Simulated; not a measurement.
## Point defect Cu_Ti in TiB2 (P6/mmm)

Method: PBE, PAW (plane waves to 420 eV). Details: 144-site cell; 4×4×4 Γ-centred k-points; start: the Ti site; no Hubbard U; the relaxation kept the symmetry of the starting site.

Neighbours after relaxation, in Å: of the Cu atom: B 2.39, B 2.39, B 2.39, B 2.39, B 2.39, B 2.39, B 2.39, B 2.39 (the shell may go on).

| charge | moment (μB) | point group | largest move off a lattice site (Å) |
|---|---|---|---|
| 0 | not spin-polarised | D6h | 0.03 |

Point groups are those of the whole cell at tolerances of 0.03 and 0.1 Å ("near" where only the looser one holds); none is given for unsettled states.

All states together cost about 70 core-minutes (a rough figure).
